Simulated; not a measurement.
InP under load (space group Imm2), r2SCAN with spin-orbit coupling, rigid bands run with an electronic-structure code. Condition of this run: biaxial stress in (110) of -2 GPa (compression positive) (the target of the relaxation). Band gap 0.86 eV, N_c = 5.45e17 cm⁻³ and N_v = 9.44e18 cm⁻³ at 300 K, conductivity masses along y (a = (-0.03, 2.94, 3.00) Å; b = (2.94, -0.03, 3.00) Å; c = (2.90, 2.90, 0.00) Å) of 0.0799 mₑ (electrons) and 0.261 mₑ (holes). Take k_BT = 0.02585 eV.

**Question.** Find the intrinsic carrier density and the intrinsic Fermi level.

**Answer.** n_i = √(N_c N_v) exp(−E_g/2k_BT) = 2.27e18 × exp(−16.63) = 1.4e11 cm⁻³. The level lies (k_BT/2) ln(N_v/N_c) = 37 meV from mid-gap (positive towards the conduction band). Each 0.1 eV added to the gap lowers n_i by a factor of 6.9.

**Question.** What thermal injection velocity √(2k_BT/πm) limits a ballistic channel along the direction named?

**Answer.** 1.90e7 cm/s for electrons and 1.05e7 cm/s for holes, a ratio of √(m_h/m_e) = 1.81, for dilute carriers.

Rigid bands with the computed gap; masses take one relaxation time for all states. Geometry: cell and atoms relaxed with PBEsol.
